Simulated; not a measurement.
A thermal frame of free sheet of monolayer 1H MoTe2, cell Te40Mo20, with vacuum along z, from MD with PBE, large-core Te at 540 K. Calculation: r2SCAN (plane waves, PAW).

```yaml
plane_wave_cutoff: 500 eV
k-points: Γ only
Fermi-Dirac width: 0.050 eV
spin: not polarised; no spin-orbit coupling
```

A check of the k-sampling: on the last frame of the same run a denser mesh moved the PBE, large-core Te forces by 0.016 eV/Å rms and the free energy by 5 meV/atom.

```xyz
60
Lattice="17.7756 0.0000 0.0000 -7.1102 12.3153 0.0000 0.0000 0.0000 16.6158" Properties=species:S:1:pos:R:3 pbc="T T T"
Mo     0.3230     2.0236     8.2881
Te     2.0657     1.0758    10.2285
Te     2.1524     1.1292     6.5080
Mo    -1.3382     5.2757     8.4108
Te     0.4596     4.0694    10.1002
Te     0.2524     3.9930     6.4536
Mo    -3.1553     8.2374     8.4234
Te    -1.1868     7.3770    10.2982
Te    -1.2817     7.1989     6.6407
Mo    -5.0108    11.4658     8.3979
Te    -3.0848    10.3795    10.0522
Te    -3.1713    10.4922     6.5871
Mo     3.8988     2.0474     8.3419
Te     5.5939     1.0866    10.2292
Te     5.6244     1.0489     6.6317
Mo     2.0742     5.1853     8.2784
Te     3.7232     4.1401    10.1121
Te     3.6521     4.0688     6.3131
Mo     0.4500     8.3855     8.4414
Te     2.1871     7.1318    10.0763
Te     2.2125     7.2821     6.3948
Mo    -1.3329    11.4537     8.3693
Te     0.3966    10.3454    10.1280
Te     0.4963    10.3911     6.7668
Mo     7.3680     1.9633     8.4541
Te     9.3088     0.9916    10.2211
Te     9.2209     0.9131     6.7279
Mo     5.6201     5.0384     8.2474
Te     7.3940     4.2415    10.0774
Te     7.4930     3.9628     6.5539
Mo     4.0898     8.1389     8.1761
Te     5.6791     7.0919    10.1214
Te     5.7490     7.0207     6.4237
Mo     2.3150    11.2692     8.3849
Te     3.9332    10.1765    10.1330
Te     4.0822    10.1825     6.4782
Mo    10.9741     2.0861     8.4180
Te    12.8625     1.1170    10.1909
Te    12.7658     1.2725     6.4489
Mo     9.2788     5.1097     8.3193
Te    11.1913     3.9995    10.2319
Te    11.1236     4.1892     6.5554
Mo     7.3788     8.2283     8.3736
Te     9.3908     7.2412    10.1614
Te     9.3009     7.2010     6.7022
Mo     5.7517    11.3680     8.3506
Te     7.3161    10.0762    10.2150
Te     7.4651    10.2244     6.5058
Mo    14.4771     2.1308     8.3781
Te    16.3177     1.1724    10.1343
Te    16.1596     0.9699     6.6161
Mo    12.7528     5.1757     8.4567
Te    14.5975     4.1560    10.2892
Te    14.5492     4.1647     6.6358
Mo    11.1463     8.2845     8.3500
Te    12.7437     7.1234    10.3267
Te    12.9373     7.2475     6.5568
Mo     9.2122    11.2071     8.4360
Te    11.0608    10.2875    10.2716
Te    11.0281    10.3917     6.5433
```

**Question.** Give the forces on all atoms (eV/Å), the Kohn-Sham gap at the supercell's Γ point.

**Answer.** 
```tsv
atom	Fx Fy Fz
Mo1	0.224 0.376 0.455
Te2	0.209 0.298 -0.486
Te3	-0.435 -0.636 0.092
Mo4	-0.304 -1.392 0.554
Te5	-0.893 0.317 -0.047
Te6	-0.043 0.992 0.758
Mo7	0.462 -0.193 -0.054
Te8	-1.302 -0.726 -0.607
Te9	-0.380 1.148 -0.042
Mo10	-0.085 -0.960 -0.365
Te11	-0.969 -0.234 0.704
Te12	-0.049 -1.179 0.553
Mo13	-1.130 0.804 0.499
Te14	0.160 0.022 0.406
Te15	0.669 0.590 -1.458
Mo16	-0.124 -0.650 -1.477
Te17	1.191 -0.138 -0.523
Te18	1.238 0.178 1.431
Mo19	0.064 -2.151 -1.419
Te20	0.657 0.872 -0.088
Te21	-0.555 -0.178 0.996
Mo22	-0.554 -0.642 0.676
Te23	0.568 0.875 1.186
Te24	-0.599 -0.329 -2.304
Mo25	1.035 1.050 -0.104
Te26	-0.514 0.110 -0.018
Te27	0.111 1.418 -1.218
Mo28	-0.553 0.517 -0.052
Te29	0.393 -1.062 0.234
Te30	-0.036 0.162 0.298
Mo31	-1.326 -0.038 1.678
Te32	-0.154 -0.276 -0.355
Te33	0.462 0.252 0.061
Mo34	-0.331 -0.387 1.088
Te35	1.079 -0.196 -0.218
Te36	-0.155 1.036 0.291
Mo37	1.307 -0.016 -0.862
Te38	-0.769 -0.843 -0.046
Te39	-0.346 -1.226 1.029
Mo40	0.593 -0.302 1.270
Te41	-1.764 0.853 0.134
Te42	-0.804 -0.394 0.256
Mo43	0.765 -1.109 -0.793
Te44	-0.936 -0.377 -0.708
Te45	-0.163 0.418 -0.773
Mo46	-0.218 -0.312 -0.249
Te47	0.774 1.631 -0.064
Te48	0.125 0.321 0.790
Mo49	0.593 0.283 0.053
Te50	-0.112 -1.179 -0.088
Te51	0.695 -0.069 0.166
Mo52	1.153 0.385 -0.591
Te53	0.358 0.432 -1.019
Te54	0.393 0.691 0.346
Mo55	0.331 0.392 0.698
Te56	0.769 0.939 -1.004
Te57	-0.430 -0.099 0.520
Mo58	-0.357 0.209 -0.048
Te59	-0.053 0.156 -0.860
Te60	0.067 -0.436 0.715
```
- Kohn-Sham gap at the supercell's Γ point: 1.14 eV
